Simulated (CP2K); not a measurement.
Worked example: self-consistent single point of the (001) slab of BN (cut from a parent of space group no. 194; 4 atoms in the cell) in CP2K.

Method: CP2K 2026.2 with PBE, GPW, DZVP-MOLOPT-PBE-GTH basis, GTH-PBE potentials (POTENTIAL_UZH).

The change in words: vacuum of 10 angstrom (first run: 14 Å); SURFACE_DIPOLE_CORRECTION: default → T. Reference geometry:
```xyz
4
Lattice="2.4915 0.0000 0.0000 -1.2457 2.1577 0.0000 0.0000 0.0000 17.3134" Properties=species:S:1:pos:R:3 pbc="T T T"
B      1.2457     0.7192     7.0000
B      0.0000     1.4385    10.3134
N      0.0000     1.4385     7.0000
N      1.2457     0.7192    10.3134
```

Reference input (self-consistent single point, DFT PBE, GPW, DZVP-MOLOPT-PBE-GTH basis, GTH-PBE potentials (POTENTIAL_UZH)): CUTOFF = 400 Ry; REL_CUTOFF = 50 Ry; SMEAR/METHOD = FERMI_DIRAC; ELECTRONIC_TEMPERATURE = 116.05 K; KPOINTS/SCHEME = MONKHORST-PACK 5 5 1; XC_FUNCTIONAL = PBE; B/BASIS_SET = DZVP-MOLOPT-PBE-GTH-q3; B/POTENTIAL = GTH-PBE-q3; N/BASIS_SET = DZVP-MOLOPT-PBE-GTH-q5; N/POTENTIAL = GTH-PBE-q5; METHOD = GPW; EPS_DEFAULT = 1e-10. This run's input differs from it in these lines:

```diff
@@ -11,2 +11,4 @@
     POTENTIAL_FILE_NAME POTENTIAL_UZH
+    SURFACE_DIPOLE_CORRECTION T
+    SURF_DIP_DIR Z
     &QS
@@ -65,3 +67,3 @@
       B -1.24574000 2.15768500 0.00000000
-      C 0.00000000 0.00000000 17.31340400
+      C 0.00000000 0.00000000 13.31340500
       PERIODIC XYZ
@@ -70,6 +72,6 @@
       SCALED
-      B        0.66666700     0.33333300     0.40431100
-      B        0.33333300     0.66666700     0.59568900
-      N        0.33333300     0.66666700     0.40431100
-      N        0.66666700     0.33333300     0.59568900
+      B        0.66666700     0.33333300     0.37556100
+      B        0.33333300     0.66666700     0.62443900
+      N        0.33333300     0.66666700     0.37556100
+      N        0.66666700     0.33333300     0.62443900
     &END COORD
```

Output, abridged:

```
 SCF WAVEFUNCTION OPTIMIZATION

  Step     Update method      Time    Convergence         Total energy    Change
     1 NoMix/Diag. 0.20E+00      -     1.14370336       -25.8424380273 -2.58E+01
     2 Broy./Diag. 0.20E+00      -     0.06548282       -22.4292628758  3.41E+00
     3 Broy./Diag. 0.20E+00      -     0.12789698       -24.0950747386 -1.67E+00
     4 Broy./Diag. 0.20E+00      -     0.04238268       -25.4044213625 -1.31E+00

 *******************************************************************************
 *   ___                                                                       *
 *  /   \                                                                      *
 * [ABORT]                                                                     *
 *  \___/       Dipole correction needs more vacuum space above the surface    *
 *    |                                                                        *
 *  O/|                                                                        *
 * /| |                                                                        *
 * / \                                                    surface_dipole.F:207 *
 *******************************************************************************

 ===== Routine Calling Stack =====

            9 calc_dipsurf_potential
            8 qs_ks_build_kohn_sham_matrix
            7 rebuild_ks_matrix
            6 qs_ks_update_qs_env
            5 scf_env_do_scf_inner_loop
            4 scf_env_do_scf
            3 qs_energies
            2 qs_forces
            1 CP2K
Abort(1) on node 0 (rank 0 in comm 0): application called MPI_Abort(MPI_COMM_WORLD, 1) - process 0
```

The program stopped with an error after iteration 4: with 10 Å of vacuum, the surface dipole correction asks for more space above the surface.

The starting cell has typed, rounded lattice constants, without a prior relaxation at this level. The slab is cut from that crystal, and its faces are unrelaxed. Its lattice was rescaled by up to half a per cent. Values carry the incompleteness of an atom-centred basis.
